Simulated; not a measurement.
Structures of equal composition on the (111)A surface of zinc-blende InP (In plane on top): 2x2 Al adatom at H3; 2x2 Al adatom at T4. The slabs share one bottom face, and each structure is named by its start. These are constructed structures in small cells; real faces may alloy, dewet or reconstruct in larger ones, and not all known structures of the face are among them. Slabs of about 15 Å, Fermi-Dirac smearing of 0.025 eV. Bottom of the slabs: H caps. Relaxed from the named starts with such symmetry as they have, on meshes of like density; energies extrapolated to zero smearing; spin only where a row says so; no spin-orbit coupling, no U. Brackets mark spin-polarised runs, whose order is one that fits the cell.

Calculation: r2SCAN, at the PBE geometry (plane waves to 500 eV, PAW).

Q: Rank these by energy per 1x1 cell (lowest first), as r2SCAN, at the PBE geometry gives it.

A: 2x2 Al adatom at T4 (0.000 eV, gap 0.41 eV on the mesh), 2x2 Al adatom at H3 (0.048 eV, gap 0.59 eV on the mesh)
